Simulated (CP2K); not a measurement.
Several settings converged on RuO2 (Cmm2, 6 atoms in the cell)

```
RuO2
1.0
    4.50347     0.00000     0.00000
    0.00000     4.50347     0.00000
    0.00000     0.00000     3.11933
Ru O
2 4
Cartesian
  0.00000   0.00000   0.05000
  2.25174   2.25174   1.55967
  1.37806   1.37806   0.00000
  3.62980   0.87367   1.55967
  0.87367   3.62980   1.55967
  3.12541   3.12541   0.00000
```

Base method: PBEsol, GPW, DZVP-MOLOPT-SR-GTH basis, GTH-PBE potentials (GTH_POTENTIALS) (CP2K 2026.2).

Base settings: CUTOFF = 500 Ry; REL_CUTOFF = 50 Ry; SMEAR/METHOD = FERMI_DIRAC; ELECTRONIC_TEMPERATURE = 1160.45 K; KPOINTS/SCHEME = MONKHORST-PACK 4 4 5; GAMMA_CENTERED = T; XC_FUNCTIONAL = PBE:PBESOL; Ru/BASIS_SET = DZVP-MOLOPT-SR-GTH-q16; Ru/POTENTIAL = GTH-PBE-q16; O/BASIS_SET = DZVP-MOLOPT-SR-GTH-q6.

**Shifted k-point meshes**

In this ladder: GAMMA_CENTERED = default.

Only quantities that move along the ladder and can be compared are tabulated.

| KPOINTS/SCHEME | free energy less the last step's (meV/atom) | pressure (GPa) | largest difference of a force vector from the last step's (eV/Å) |
|---|---|---|---|
| MACDONALD 1 1 2 0.5 0.5 0 | 207.89 | 2.98 | 2.257 |
| MACDONALD 2 2 3 0 0 0.1666666667 | 17.71 | -3.29 | 0.432 |
| MACDONALD 3 3 5 0.1666666667 0.1666666667 0.1 | 4.19 | -3.69 | 0.045 |
| MONKHORST-PACK 4 4 6 | 1.26 | -3.76 | 0.028 |
| MACDONALD 6 6 9 0 0 0.05555555556 | 0.00 | -3.83 | 0.000 |

Coarsest KPOINTS/SCHEME that holds the pressure within 1 GPa of the last step, with all finer ones: MACDONALD 2 2 3 0 0 0.1666666667; the step before is off by 6.8 GPa.

Coarsest KPOINTS/SCHEME that holds the free energy within 5 meV/atom of the last step, with all finer ones: MACDONALD 3 3 5 0.1666666667 0.1666666667 0.1; the step before is off by 18 meV/atom.

Coarsest KPOINTS/SCHEME that holds the forces within 0.02 eV/Å: not settled: the last two steps still differ by 0.028 eV/Å, over half the tolerance, so the ladder does not show it.

**The k-point mesh at a smearing width of 0.05 eV**

In this ladder: ELECTRONIC_TEMPERATURE = 580.23 K. Moved along: GAMMA_CENTERED.

The second cell is the first with its lattice scaled by 0.98.

Only quantities that move along the ladder and can be compared are tabulated.

```tsv
KPOINTS/SCHEME	free energy less the last step's (meV/atom)	energy of the compressed cell less the first (meV/atom)	pressure (GPa)	largest difference of a force vector from the last step's (eV/Å)
MONKHORST-PACK 3 3 4	4.83	19.91	-3.74	0.083
MONKHORST-PACK 4 4 5	0.06	18.66	-4.02	0.047
MONKHORST-PACK 5 5 7	1.26	19.02	-3.94	0.034
MONKHORST-PACK 7 7 10	0.00	18.93	-3.96	0.000
```

Coarsest KPOINTS/SCHEME that holds the energy of the compressed cell less the first within 0.2 meV/atom of the last step, with all finer ones: MONKHORST-PACK 5 5 7; the step before is off by 0.27 meV/atom.

Coarsest KPOINTS/SCHEME that holds the forces within 0.02 eV/Å: not settled: the last two steps still differ by 0.034 eV/Å, over half the tolerance, so the ladder does not show it.

Coarsest KPOINTS/SCHEME that holds the free energy within 2 meV/atom: not settled: the last two steps still differ by 1.3 meV/atom, over half the tolerance, so the ladder does not show it.

On the base run: the starting cell has typed, rounded lattice constants, without a prior relaxation at this level. Its lattice was rescaled by up to half a per cent. One atom was moved a little off its site on purpose. Spin polarisation is off. Values carry the incompleteness of an atom-centred basis. The potentials were made for another functional than the one used. In the base run, with a pressure of about -4 GPa the cell is away from its equilibrium volume at this level. In the base run, forces exceed 1 eV/Å. Without a gap this mesh is coarse (it stands for a supercell whose shortest vector is 16 Å).
